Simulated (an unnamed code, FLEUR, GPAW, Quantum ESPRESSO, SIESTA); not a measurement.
## Code comparison for BaSnO₃ (P1, 5 atoms in the cell)

Self-consistent single point, at a second geometry (atoms moved at random). First geometry:

```
BaSnO3
1.0
    4.14223     0.00000     0.00000
    0.00000     4.14223     0.00000
    0.00000     0.00000     4.14223
Ba Sn O
1 1 3
Direct
  0.50000   0.50000   0.50000
  0.00000   0.00000   0.00000
  0.00000   0.50000   0.00000
  0.50000   0.00000   0.00000
  0.00000   0.00000   0.50000
```

Second geometry:
```xyz
5
Lattice="4.1422 0.0000 0.0000 0.0000 4.1422 0.0000 0.0000 0.0000 4.1422" Properties=species:S:1:pos:R:3 pbc="T T T"
Ba     2.1052     2.1016     2.0539
Sn    -0.0067     0.0184     0.0239
O      0.0063     1.9829     0.0200
O      2.0684    -0.0156    -0.0098
O     -0.0309     0.0550     2.0542
```

Shared settings, as the unnamed code writes them: kpoints.mp_grid.grid = 4 4 4; scf.occupations.method = fermi_dirac; scf.occupations.width = 0.05 eV. Potentials and cutoffs stand in the table.

```
code                                                                                                                                model  ΔF from the first geometry (meV/atom)  pressure (GPa)  largest force (eV/Å)  gap on the mesh (eV)           cutoff
----------------  -----------------------------------------------------------------------------------------------------------------------  -------------------------------------  --------------  --------------------  --------------------  ---------------
FLEUR                                                                        PBE, all-electron FLAPW (FLEUR), scalar-relativistic valence                                   27.3               –                 2.103                 0.815  Kmax 4.5 1/bohr
SIESTA            GGA PBE, numerical atomic orbitals DZP, PseudoDojo PBE standard norm-conserving potentials (rewritten from UPF to PSML)                                   31.8            8.07                 2.468                 0.426      grid 400 Ry
Quantum ESPRESSO                                                                           PBE, GBRV 1.5 ultrasoft (PBE) pseudopotentials                                   28.4            5.48                 2.247                 0.816            40 Ry
unnamed                                                                                                                    PBE, PAW files                                   27.7            4.39                 2.202                 0.836          default
GPAW                                                                                         PBE, GPAW PAW datasets PBE (gpaw-data 1.0.1)                                   27.7               –                 2.188                 0.833           950 eV
```

Size of the force on each atom (eV/Å): Sizes of forces hide their directions.

```json
[
 {"code": "FLEUR", "Ba1": "0.261", "Sn2": "1.638", "O3": "2.103", "O4": "0.192", "O5": "0.728"},
 {"code": "SIESTA", "Ba1": "0.397", "Sn2": "1.958", "O3": "2.468", "O4": "0.203", "O5": "0.855"},
 {"code": "Quantum ESPRESSO", "Ba1": "0.273", "Sn2": "1.686", "O3": "2.247", "O4": "0.218", "O5": "0.787"},
 {"code": "unnamed code", "Ba1": "0.260", "Sn2": "1.644", "O3": "2.202", "O4": "0.219", "O5": "0.770"},
 {"code": "GPAW", "Ba1": "0.274", "Sn2": "1.627", "O3": "2.188", "O4": "0.212", "O5": "0.771"}
]
```

A dash marks a value that a program does not give, or that is left out as unsure.

Gaps are read on the mesh.

The spread over the programs that give each value: ΔF from the first geometry within 4.5 meV/atom; pressure within 3.68 GPa; largest force within 0.365 eV/Å; gap on the mesh within 0.410 eV.

SIESTA uses small atom-centred bases, whose incompleteness enters pressures, forces and empty levels differently from a plane-wave cutoff. FLEUR treats all electrons, but the usual bases taken here (sphere radii, linearisation, local orbitals, empty states) were not tested for convergence, so the values are no reference for the others. The unnamed code's pressure is given at a fixed set of plane waves, as the other plane-wave codes print theirs; with its correction for the finite basis it is 4.70 GPa (the shift of 0.31 GPa shows how far the cutoff is from converged). The pressure of GPAW is left out: its cutoff lies under the one at which its stress was checked. In the pressure, SIESTA (by 3.14) lies more than 1 GPa from the median of the plane-wave programs. In the gap, SIESTA (by 0.407) lies more than 0.12 eV from the median of the plane-wave programs. In the force vectors, FLEUR (by 0.099) and SIESTA (by 0.315) lie more than 0.08 eV/Å from the median of the plane-wave programs.

The starting cell comes from a database of computed structures (which also holds hypothetical and non-ambient phases and stackings), without a prior relaxation at this level. Its lattice was rescaled by a random factor within 2.5 % of one. For this run, on top of that: atoms moved at random.

Left out of this page: CP2K (unsound by tests on forces, stress, charge or solver warnings).

Keys are those of the unnamed code.
